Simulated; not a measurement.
## Response to strain in Zr

The reference is Zr in the hcp (Mg type) structure (space group P6_3/mmc, No. 194; relaxed with 0.1 eV smearing).

```
Zr
1.0
    3.23041     0.00000     0.00000
   -1.61520     2.79762     0.00000
    0.00000     0.00000     5.17879
Zr
2
Direct
  0.66667   0.33333   0.75000
  0.33333   0.66667   0.25000
```

Cartesian axes are those of the cell as printed.

Strains are applied to the cell and any free atomic positions relax.

All numbers come from plane-wave PAW DFT at the PBE level (unnamed code 420 eV), spin-orbit coupling left out.

Candidates:
(a) uniaxial strain ε_zz = +3.00 %
(b) uniaxial strain ε_zz = −1.00 %
(c) uniaxial strain ε_zz = +1.50 %

Notes on the quantities. energy relative to the base: free energy F.

Order them by energy relative to the base, lowest first.

(b) uniaxial strain ε_zz = −1.00 % (+1.2 meV/atom), (c) uniaxial strain ε_zz = +1.50 % (+2.6 meV/atom), (a) uniaxial strain ε_zz = +3.00 % (+10 meV/atom)

No phonon test of stability was made. All final runs are without spin polarisation.
